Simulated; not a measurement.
The starting structures come from a database of crystals and need not be the phases stable at ambient conditions.

 Where the default PAW files enter, the runs use the earlier of the program's two default sets.

Consider the following.

```
AlGaP2
1.0
    3.86549     0.00000     0.00000
    0.00000     5.45561     0.00000
    0.00000     0.00000     3.86549
Al Ga P
1 1 2
Direct
  0.50000   0.50000   0.50000
  0.00000   0.00000   0.00000
  0.50000   0.74961   0.00000
  0.00000   0.25039   0.50000
```

Space group of this cell: P-4m2. The cell is taken as given.

The current runs along the normal of the first two printed vectors, which span the (100) plane of the standard tetragonal setting (long axis third). Gaps are read off an 8 × 6 × 8 k-mesh, so band edges between its points are missed. All runs by the program, plane waves and PAW, without spin-orbit coupling; the base is PBEsol.

```tsv
run	mean pressure (GPa)	gap (eV)	mid-gap κ (1/Å)
base	-0.3	1.49	0.120
all lengths scaled by 0.98	5.5	1.36	0.125
all lengths scaled by 1.02	-4.7	(withheld)	(withheld)
lda in place of pbesol	-2.3	1.48	0.116
lengths across the current scaled by 0.98, ions clamped	3.4	1.39	0.123
lengths across the current scaled by 1.02, ions clamped	-3.4	(withheld)	(withheld)
lengths along the current scaled by 0.97, ions clamped	2.5	(withheld)	(withheld)
lengths along the current scaled by 1.03, ions clamped	-2.6	1.42	0.111
```

Some entries are withheld; supply them.


- all lengths scaled by 1.02, gap (eV): 1.47
- all lengths scaled by 1.02, mid-gap κ (1/Å): 0.107
- lengths across the current scaled by 1.02, ions clamped, gap (eV): 1.40
- lengths across the current scaled by 1.02, ions clamped, mid-gap κ (1/Å): 0.112
- lengths along the current scaled by 0.97, ions clamped, gap (eV): 1.28
- lengths along the current scaled by 0.97, ions clamped, mid-gap κ (1/Å): 0.122
